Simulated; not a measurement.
Bader charge (e) of the atoms of the slab's upper half, from the top down, for a constructed model of the (111) surface of fcc Rh, a pseudomorphic layer of Ag in the host's stacking (bottom of the slab: a bare face, its two planes held).

The numbers are results of PBE (plane waves to 420 eV, PAW), not measurements.

Slab: 7 atoms, 13.6 Å thick at the start with caps and adatoms (thin: gaps and levels are the slab's own); k 16x16x1, smearing 0.1 eV, dipole-corrected; 2 atoms held, the rest relaxed; start symmetry kept, larger cells not searched; no spin, no spin-orbit, no U. It is one candidate, not shown to be the stable structure of the face.

| atom | depth (Å) | Bader charge (e) |
|---|---|---|
| Ag7 | 0.00 | 0.01 |
| Rh6 | 2.44 | -0.03 |
| Rh5 | 4.61 | 0.03 |
| Rh4 | 6.82 | -0.01 |
